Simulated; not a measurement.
AlN-ML (1×1) on MoS2 (1×1), started at antiparallel, no shift (MoS2 trigonal-prismatic (1H); facing Al atop S, held by symmetry; AlN-ML a predicted or substrate-bound sheet, here free; layers strained to one cell)

Methods: PBE+D3(BJ) (plane waves to 420 eV, PAW); PBE+D3(BJ) with spin-orbit coupling (plane waves to 420 eV, PAW); HSE06 (plane waves to 420 eV, PAW). Geometries and values that name no level are of the first. Values not marked SOC have no spin–orbit coupling; the runs are not spin-polarised; PBE gaps are too small against experiment. Its k-point mesh 12×12×1, Fermi–Dirac width 0.01 eV. HSE06 ran on meshes of its own (9×9×1); its edges and gaps are taken over the mesh and over extra points off it, mostly where PBE has its edges. A dipole correction is on.

```
Property                                                                                                           Value
---------------------------------------------------------------------------------------------------  -------------------
gap between facing atomic planes                                                                                  2.79 Å
step of the vacuum level across the stack (top less bottom)                                                     +0.37 eV
in-plane strain of AlN-ML against the same sheet relaxed alone                                                    +1.0 %
interaction energy of the frozen layers                                                                     -38.9 meV/Å²
interaction energy without the D3 term at this geometry                                                      -4.0 meV/Å²
PBE gap over the mesh and listed points off it                                                           1.09 eV, direct
valence and conduction edges under the vacuum level of the lower face                                   5.25 and 4.16 eV
HSE06 gap at the same geometry                                                                                   1.60 eV
PBE+SOC gap at the same geometry                                                                                 1.08 eV
valence and conduction offsets, upper less lower, from the shift of the potential inside the sheets   +0.74 and +1.76 eV
pair of offsets from the separate layers' vacuum levels                                               +0.81 and +1.83 eV
alignment                                                                                            type II (staggered)
```

```yaml
crystal:
  lattice:
    - [3.15398, 0.00000, 0.00000]
    - [-1.57699, 2.73143, 0.00000]
    - [0.00000, 0.00000, 24.47000]
  atoms:
    - { symbol: S, position: [0.66667, 0.33333, 0.37609] }
    - { symbol: Mo, position: [0.33333, 0.66667, 0.44009] }
    - { symbol: S, position: [0.66667, 0.33333, 0.50414] }
    - { symbol: Al, position: [0.66667, 0.33333, 0.61818] }
    - { symbol: N, position: [0.33333, 0.66667, 0.62055] }
```
